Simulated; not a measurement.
Amorphous Zr20O42Si

A CHGNet melt-quench gave the starting glass, which DFT then relaxed. O atoms were pushed apart under 1.9 Å during the dynamics, to hinder bonds among them. The hot cell started wider than the set density and was brought back towards it in steps. It is the lowest in DFT energy of 2 quenches. It is a model cell: composition and starting density were chosen by hand, and all elements were melted together. No dispersion term was used.

Methods: PBE, scalar-relativistic without spin-orbit coupling; r2SCAN, scalar-relativistic without spin-orbit coupling; HSE06, scalar-relativistic without spin-orbit coupling. Geometry, pressure, stress and energy are those of the PBE run. Its sampling: a 2×2×2 Γ-centred mesh; Fermi-Dirac width 0.02 eV; no spin polarisation. Other functionals are single points at the zone centre (r2SCAN at 500 eV; exact exchange cut at the cell's faces), free to take moments where seeds were set. At PBE the levels at the filled edge of the gap are localised (band-tail or defect states), and the nearest spread-out levels lie 4.0 eV apart at the zone centre.

```yaml
number_of_atoms_in_the_cell: 63
Density (held, not predicted): 5.14 g/cm³
volume_per_atom: 87.4 bohr³
Pressure on a 2×2×2 Γ-centred mesh: -1.18 GPa
Largest force and stress component on that mesh (the relaxation ran on the zone centre alone): 0.10 eV/Å and 1.2 GPa
Energy relative to monoclinic ZrO2 + ZrSiO4 (I4_1/amd) (lowest mix at this level among the phases computed, not always the ambient ones): 0.164 eV/atom
Level gap on a 2×2×2 Γ-centred mesh (PBE): 3.55 eV
Level gap at the zone centre (PBE): 3.67 eV
Level gap at the zone centre (r2SCAN): 4.11 eV
Level gap at the zone centre (HSE06): 5.19 eV
```

Bonds are counted up to Zr-Zr 3.41 Å, Zr-O 2.74 Å, Zr-Si 2.93 Å, O-O 1.58 Å, O-Si 2.12 Å, Si-Si 2.60 Å. Two cations that share two anions don't count as bonded, nor two that share one unless they lie closer than Zr-Zr 3.32 Å, Zr-Si 2.85 Å, Si-Si 2.38 Å.

| Item | Value |
|---|---|
| Mean coordination of Zr by anions | 6.60 (1 with 5, 8 with 6, 9 with 7, 2 with 8) |
| Mean coordination of O | 3.26 (1 with 2, 29 with 3, 12 with 4) |
| Mean coordination of Si by anions | 5.00 (1 with 5) |
| Mean Zr-O bond | 2.183 Å (spread 0.145 Å, 132 counted) |
| Mean O-Si bond | 1.742 Å (spread 0.064 Å, 5 counted) |

Its density started from a set value of 5.14 g/cm³. Cooling (nominally 300 K/ps over its main leg) ran many orders faster than in experiment, which tends to leave more defects and strain. A cell of this size samples the disorder only roughly. The volume was held where the preparation left it and the shape relaxed, at a PBE pressure of -1.2 GPa (tension). Stress components on the final sampling reach 1.2 GPa.
